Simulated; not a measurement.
A structure of bcc Nb (1 1 0) on rutile SnO2 (1 0 0) (film strained to the substrate, started from cuts of the bulks and a machine-learned relaxation) off equilibrium:

```xyz
24
Lattice="3.2384 0.0000 -0.0108 3.2384 4.8274 -0.0155 -1.1613 -0.4259 23.9820" Properties=species:S:1:pos:R:3 pbc="T T T"
Sn    -0.0160    -0.0259     3.5745
Sn     1.6063     2.3577     1.0765
O      1.6021     0.8911     2.6126
O      3.2286     3.3688     2.0577
Sn    -0.0123    -0.0151     8.4406
Sn     1.6011     2.3955     5.9984
O      3.2194     1.4837     5.0266
O      4.8432     3.8674     4.4941
O      1.6028     0.9196     7.4922
O      3.2219     3.3325     6.9351
Sn     0.1066    -0.0505    13.3591
Sn     1.6329     2.3964    10.8641
O      3.2453     1.4561     9.9239
O      4.8515     3.9008     9.3869
O      1.6848     0.9817    12.3814
O      3.2629     3.3108    11.8171
Nb     5.1703     3.9923    15.7695
Nb     3.6073     1.6511    15.7668
Nb     2.0365     1.5760    18.0366
Nb     3.6428     4.0011    18.0690
Nb     2.0723     4.0035    20.4770
Nb     0.4508     1.5938    20.3808
Nb     2.0857     1.6164    22.6125
Nb     3.7045     4.0893    22.8033
```

These are PBE (plane waves to 420 eV, PAW) values and carry that method's errors. Spin–orbit coupling is left out; the runs are not spin-polarised. Its k-point mesh 12×7×1, Fermi–Dirac width 0.05 eV.

### Question
What forces act on the atoms (eV/Å, in the order given), and what is the pressure?

### Answer
```
atom      Fx      Fy      Fz
----  ------  ------  ------
Sn1    0.005  -0.045   0.606
Sn2    0.037  -0.010   0.936
O3     0.004   0.367  -0.478
O4    -0.050  -0.551  -0.481
Sn5    0.018   0.001  -0.074
Sn6    0.006   0.014   0.040
O7     0.005  -0.124  -0.004
O8    -0.006   0.138  -0.058
O9     0.026  -0.017  -0.001
O10    0.017  -0.019   0.012
Sn11  -0.100  -0.005  -1.056
Sn12   0.019  -0.095  -0.617
O13    0.009   0.147   0.067
O14    0.028  -0.128   0.030
O15   -0.042  -0.625   0.542
O16    0.063   0.470   0.480
Nb17   0.217  -0.151   0.121
Nb18  -0.110   0.287   0.470
Nb19  -0.122   0.259   0.194
Nb20  -0.034  -0.120  -0.013
Nb21  -0.002   0.150  -0.216
Nb22   0.033  -0.002   0.058
Nb23  -0.037  -0.023   0.032
Nb24   0.015   0.081  -0.591
```

Pressure: -1.00 GPa.
